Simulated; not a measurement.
Here is the system:

```xyz
2
Lattice="0.0000 2.1738 2.1738 2.1738 0.0000 2.1738 2.1738 2.1738 0.0000" Properties=species:S:1:pos:R:3 pbc="T T T"
Ga     0.0000     0.0000     0.0000
N      1.0869     1.0869     1.0869
```

All values below come from r2SCAN with spin-orbit coupling, rigid bands (plane waves, PAW). Condition of this run: hydrostatic pressure of 24 GPa (compression positive) (the target of the relaxation). Cell: cell and atoms relaxed with PBEsol, then loaded as said.

What conductivity effective mass do dilute holes have at 300 K?

0.90 mₑ.

What conductivity effective mass do dilute electrons have at 300 K?

0.23 mₑ.

And the band gap?

2.85 eV at this level; semilocal functionals usually fall short of the measured gap.

Rigid bands, one relaxation time for all states, no polarons. Geometry: cell and atoms relaxed with PBEsol.

GaN under load (space group F-43m) is not the form stable at room temperature and pressure; it is a metastable, high-pressure, high- or low-temperature or hypothetical form.
